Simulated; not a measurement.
A computed series for CsSnI3: response to strain

Consider CsSnI3 in the cubic perovskite structure (space group Pm-3m, No. 221; a = 6.271 Å). Axes: x, y, z lie along the cube axes.

Strains are applied to the cell and any free atomic positions relax; under biaxial strain the out-of-plane vector relaxes too. Strains are counted from the base cell, which is not fully relaxed: it is still slightly compressed (0.11 GPa). The out-of-plane strains therefore carry a positive offset and don't tend to zero with the in-plane strain; their slope shows the elastic response, not their ratio to the in-plane strain.

The values are results of PBE (plane waves to 420 eV, PAW, no spin-orbit coupling), not measurements.

Notes on the quantities. pressure: mean of the normal stresses, compression positive.

| case | out-of-plane strain | pressure |
|---|---|---|
| base | – | 0.11 GPa |
| biaxial strain +0.50 %, plane normal [111], relaxed out of plane | [?] | [?] |
| biaxial strain +1.00 %, plane normal [111], relaxed out of plane | -0.67 % | -0.10 GPa |
| biaxial strain +1.50 %, plane normal [111], relaxed out of plane | -1.25 % | -0.16 GPa |
| biaxial strain +2.00 %, plane normal [111], relaxed out of plane | -1.83 % | -0.21 GPa |
| biaxial strain +2.50 %, plane normal [111], relaxed out of plane | -2.40 % | -0.27 GPa |

### Question
What belongs in the blanks?

### Answer

- biaxial strain +0.50 %, plane normal [111], relaxed out of plane, out-of-plane strain: -0.09 %
- biaxial strain +0.50 %, plane normal [111], relaxed out of plane, pressure: -0.03 GPa

No phonon test of stability was made. Many cubic perovskites are stable only at high temperature; tilts and polar distortions were not tested.

The program is a code for electronic structure.
